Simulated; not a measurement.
The starting structures come from a database of crystals and need not be the phases stable at ambient conditions.

 Where the default PAW files enter, the runs use the earlier of the program's two default sets.

Crystal: CsCaF₃ (Pm-3m, cubic perovskite, not sure to be the ambient phase, 5 atoms a cell, 18.5 Å³ an atom); both levels run on this one cell.

Complex bands along the normal of (001) by the program (plane waves, PAW, no spin-orbit coupling). r2SCAN gives a gap of 8.03 eV and a slowest mid-gap decay of 0.495 1/Å.

Q: What does PBE give on the same cell, and what does that do to the current through 2 nm?

A: Gap 7.18 eV, κ = 0.471 1/Å. The mid-gap transmission through 2 nm changes by exp(2 × 20 × (0.495 − 0.471)) = a factor of 2.6 against r2SCAN.

The program is a first-principles code.
